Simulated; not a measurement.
Effect of isotropic strain −0.63 % on VBiO4

Take VBiO4 (space group I4_1/a, No. 88; a = 5.107 Å, c = 11.576 Å) as the base.

One thing is altered: an isotropic linear strain of −0.63 %, atoms relaxed at fixed cell.

Computed with PBEsol, scalar-relativistic without spin-orbit coupling, earlier PAW set. Γ-centred 7×7×7 mesh, Fermi–Dirac width 0.05 eV.

```json
[
 {"quantity": "volume per atom", "base": "12.58 Å³", "changed": "12.35 Å³", "shift": "-0.236 Å³"},
 {"quantity": "space group", "base": "I4_1/a (No. 88)", "changed": "I4_1/a (No. 88)", "shift": "–"},
 {"quantity": "shortest interatomic distance", "base": "1.724 Å", "changed": "1.720 Å", "shift": "-0.004 Å"},
 {"quantity": "energy relative to the base (free energy F)", "base": "0 meV/atom", "changed": "+2.0 meV/atom", "shift": "+2.0 meV/atom"},
 {"quantity": "pressure (mean of the normal stresses, compression positive)", "base": "0.00 GPa", "changed": "2.75 GPa", "shift": "+2.75 GPa"},
 {"quantity": "band gap", "base": "2.14 eV", "changed": "2.08 eV", "shift": "-0.06 eV"},
 {"quantity": "gap character", "base": "indirect, Γ–X (71 % along) → between Γ and the zone boundary along a*", "changed": "indirect, Γ–X (71 % along) → between Γ and the zone boundary along a*", "shift": "–"},
 {"quantity": "mean gap deformation potential ΔEg/Δln V", "base": "–", "changed": "+3.2 eV", "shift": "–"},
 {"quantity": "width of the top valence band", "base": "0.80 eV", "changed": "0.88 eV", "shift": "+0.08 eV"}
]
```

With Bi present, leaving out spin-orbit coupling can change the band edges. Whether these cells are dynamically stable was not tested. Starting moments died away for the base, as expected of a closed-shell vanadate. The final runs are not spin-polarised.
